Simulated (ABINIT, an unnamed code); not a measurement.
An ABINIT input for a self-consistent single point of Li3Ni (I4/mmm, 4 atoms in the cell) (DFT, PBEsol, plane waves, norm-conserving pseudopotentials (PseudoDojo nc-sr-04 PBEsol standard)):

```
# Li3Ni, PseudoDojo nc-sr-04 PBEsol standard
pp_dirpath "./"
pseudos "Li.upf, Ni.upf"
acell 3*1.0
rprim
        -3.5997581921    3.5997581921    7.1581975224
         3.5997581921   -3.5997581921    7.1581975224
         3.5997581921    3.5997581921   -7.1581975224
natom 4
ntypat 2
znucl 3 28
typat 1 1 1 2
xred
         0.7500000000    0.2500000000    0.5000000000
         0.2500000000    0.7500000000    0.5000000000
         0.5000000000    0.5000000000    0.0000000000
         0.0000000000    0.0000000000    0.0000000000
ecut 98 Ry
occopt 3
tsmear 0.136 eV
nband 19
kptopt 1
ngkpt 12 12 12
nshiftk 1
shiftk 0 0 0
nstep 100
toldfe 1.0e-09
prtwf 0
prtden 0
enunit 2
```

Task: Translate this input to the unnamed code.

Result: This is the input that was run; spellings and numerical settings could be chosen otherwise.

Unnamed-code input:
```yaml
crystal:
  lattice:
    - [-1.904910, 1.904910, 3.787955]
    - [1.904910, -1.904910, 3.787955]
    - [1.904910, 1.904910, -3.787955]
  atoms:
    - { symbol: Li, position: [0.750000, 0.250000, 0.500000] }
    - { symbol: Li, position: [0.250000, 0.750000, 0.500000] }
    - { symbol: Li, position: [0.500000, 0.500000, 0.000000] }
    - { symbol: Ni, position: [0.000000, 0.000000, 0.000000] }
kpoints:
  mp_grid: { grid: [12, 12, 12] }
hamiltonian:
  xc: pbesol
  pseudopotentials: { paw: { folder: ./paw }, kind: paw }
scf:
  occupations: { method: fermi_dirac, width: 0.136 }
output:
  forces: true
  eigenvalues: true
  stress: true
```

Basis settings and potentials, where a program has them, do not carry over. This input uses DFT, PBEsol, plane waves, PAW files made with PBE. Both were run: pressure -0.72 GPa in ABINIT and -0.79 in the unnamed code. The unnamed code's pressure is the one without its finite-basis correction.

On the unnamed code: the starting cell comes from a database of computed structures (which also holds hypothetical and non-ambient phases and stackings), without a prior relaxation at this level. Spin polarisation is off.

On ABINIT: the starting cell comes from a database of computed structures (which also holds hypothetical and non-ambient phases and stackings), without a prior relaxation at this level. Spin polarisation is off.
